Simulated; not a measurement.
Input of the mobility step, LDA, finite-displacement electron-phonon coupling, linearised Boltzmann equation, Si (Fd-3m). Condition of this run: hydrostatic pressure 6 GPa (the target of the relaxation).

Input:
```
crystal:
  lattice:
    - [0.0, 2.6516786142, 2.6516786142]
    - [2.6516786142, 0.0, 2.6516786142]
    - [2.6516786142, 2.6516786142, 0.0]
  atoms:
    - { symbol: Si, position: [0.0, 0.0, 0.0] }
    - { symbol: Si, position: [0.25, 0.25, 0.25] }
kpoints:
  mp_grid: { grid: [8, 8, 8] }
hamiltonian:
  xc: lda
  pseudopotentials: { kind: paw }
scf:
  occupations: { method: fixed }
phonons:
  supercell: [4, 4, 4]
  carrier_mobility: { temperatures: [150, 200, 250, 300, 350, 400, 500, 600] }
```

An excerpt of its output:

```
--- Carrier mobility (electrons): potentials and phonons of a 4×4×4 supercell ---
  scattering by the run's harmonic phonons alone; scattering by impurities, by other carriers and their screening is left out, and so is spin–orbit coupling
  band edge at 7.1619 eV
  valley at (0.0000 0.4314 0.4314), 6 points alike, 0.00 meV above the edge
  a displaced site's charge and quadrupole, each over the dielectric constant: up to 0.000 e and 0.500 e·Å; the charges' sum missed by 0.101 e
  the run chose the mesh 102×102×102 (1.5 steps from a valley's bottom to the thermal energy of 150 K, as the couplings on a denser one leave too little of the memory); type phonons.carrier_mobility.mesh for another
  mobility, cm²/(V·s), of a tensor a third of its trace; what the velocities' spread within the cells of the mesh adds; mean energy transported, in kT; Lorenz number, in (k/e)²:
           mesh  steps/k_T     T (K)         cm⁻³     solution         MRTA        SERTA  in cells    energy    Lorenz
    102×102×102       1.45    150.00          few     7.6466e3     7.6197e3     7.4071e3    8.25 %     1.813     1.424
    102×102×102       1.68    200.00          few     4.1776e3     4.1665e3     4.0616e3    6.29 %     1.742     1.285
    102×102×102       1.88    250.00          few     2.5454e3     2.5403e3     2.4836e3    5.16 %     1.688     1.244
    102×102×102       2.06    300.00          few     1.6827e3     1.6800e3     1.6467e3    4.42 %     1.651     1.250
    102×102×102       2.22    350.00          few     1.1824e3     1.1808e3     1.1599e3    3.90 %     1.625     1.277
    102×102×102       2.37    400.00          few     8.7013e2     8.6918e2     8.5537e2    3.52 %     1.609     1.314
    102×102×102       2.65    500.00          few     5.2143e2     5.2100e2     5.1428e2    2.98 %     1.594     1.402
    102×102×102       2.91    600.00          few     3.4383e2     3.4360e2     3.4003e2    2.61 %     1.596     1.492
       51×51×51       0.73    150.00          few     8.1629e3     8.1329e3     8.1053e3   32.11 %     1.738     1.426
       51×51×51       0.84    200.00          few     4.3215e3     4.3093e3     4.2889e3   24.97 %     1.702     1.290
       51×51×51       0.94    250.00          few     2.5965e3     2.5908e3     2.5778e3   20.68 %     1.664     1.249
       51×51×51       1.03    300.00          few     1.7042e3     1.7013e3     1.6929e3   17.82 %     1.635     1.253
       51×51×51       1.11    350.00          few     1.1928e3     1.1911e3     1.1855e3   15.78 %     1.615     1.279
       51×51×51       1.19    400.00          few     8.7571e2     8.7467e2     8.7085e2   14.24 %     1.601     1.315
       51×51×51       1.33    500.00          few     5.2336e2     5.2288e2     5.2102e2   12.06 %     1.589     1.402
       51×51×51       1.45    600.00          few     3.4469e2     3.4443e2     3.4353e2   10.57 %     1.592     1.492
  SERTA leaves out what is scattered into a state
  not converged in the mesh: from the mesh of half the divisions the mobility moves by up to 6.75 %; 8.2 % of it stand in the velocities' spread within the cells; MRTA moves by up to 6.74 %
  the changes of the potential over all sites missed a rigid shift's by 0.01 % (the site terms' by 0.15 %)
  the long waves of the potentials, up to 0.513 1/Å, are read off 3 elongated supercells
  the phonons are corrected at the wavevectors of the elongated supercells: the repeat alone misses a frequency there by up to 9.53 %, and what leaves one of them out by up to 6.76 %
```

Scattering by harmonic phonons alone: no impurities, screening or carrier-carrier scattering, bands fixed at 0 K. From a coarser fine mesh the values given move by up to 7 %. The mesh was bound by memory.
